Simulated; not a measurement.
Take ZnS in the wurtzite structure (space group P6_3mc, No. 186; a = 3.845 Å, c = 6.305 Å) as the base. Axes: x lies along a and z along c of the hexagonal cell.

All numbers come from PBE/PAW, without spin-orbit coupling.

The change: the cell is compressed by 1.20 % along x with no lateral relaxation, atoms relaxed at fixed cell.

Problem. Predict the stress tensor and what it implies for the stiffness.

Solution. Stress of the strained cell less that of the base (GPa, compression positive):
```
   1.42    0.00    0.00
   0.00    0.64    0.00
   0.00    0.00    0.47
```

Then −Δσ_ii/ε with ε = -0.0120 gives relaxed-ion elastic constants: C11 ≈ 119 GPa, C12 ≈ 53 GPa and C13 ≈ 39 GPa.

Stability against distortions was not tested.
